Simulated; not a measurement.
## Effect of pressure 15 GPa on ZnInGaO4

Take ZnInGaO₄ (space group R3m, No. 160; a = 3.315 Å, c = 25.754 Å (hexagonal axes)) as the base. This is an ordered model with Ga and Zn in separate layers; in the real crystal they share one kind of site at random.

Perturbation: cell and atoms relaxed at a pressure of 15 GPa.

Calculations: PBEsol/PAW, no spin-orbit coupling, earlier PAW set. Settings: 12×12×12 k-points, 0.05 eV Fermi–Dirac smearing.

```tsv
quantity	base	changed	shift
volume per atom	11.67 Å³	10.84 Å³	-0.83 Å³
density	6.38 g/cm³	6.87 g/cm³	+0.49 g/cm³
c/a ratio	7.769	7.755	-0.014
shortest interatomic distance	3.617 bohr	3.531 bohr	-0.086 bohr
band gap	1.17 eV	1.45 eV	+0.28 eV
gap character	direct at Γ	direct at Γ	–
mean gap deformation potential ΔEg/Δln V	–	-3.8 eV	–
width of the top valence band	0.50 eV	0.62 eV	+0.12 eV
electron mass	0.18 mₑ along c, 0.19 mₑ across (at Γ)	0.22 mₑ (at Γ)	–
valence-band top at Γ (three highest levels, from the VBM)	0.00, 0.00, -0.57 eV	0.00, 0.00, -0.72 eV	–
```

Final structure:

```yaml
crystal:
  lattice:
    - [1.61802, 0.93417, 8.36529]
    - [-1.61802, 0.93417, 8.36529]
    - [0.00000, -1.86833, 8.36529]
  atoms:
    - { symbol: In, position: [0.99736, 0.99736, 0.99736] }
    - { symbol: Ga, position: [0.21268, 0.21268, 0.21268] }
    - { symbol: Zn, position: [0.78143, 0.78143, 0.78143] }
    - { symbol: O, position: [0.13568, 0.13568, 0.13568] }
    - { symbol: O, position: [0.87881, 0.87881, 0.87881] }
    - { symbol: O, position: [0.28866, 0.28866, 0.28866] }
    - { symbol: O, position: [0.70537, 0.70537, 0.70537] }
```

Load acts through the strain it causes; cell and atoms are relaxed under it. Masses are band curvatures over ±0.01 Å⁻¹ around the edge. Whether these cells are dynamically stable was not tested. Competing high-pressure phases were not computed.
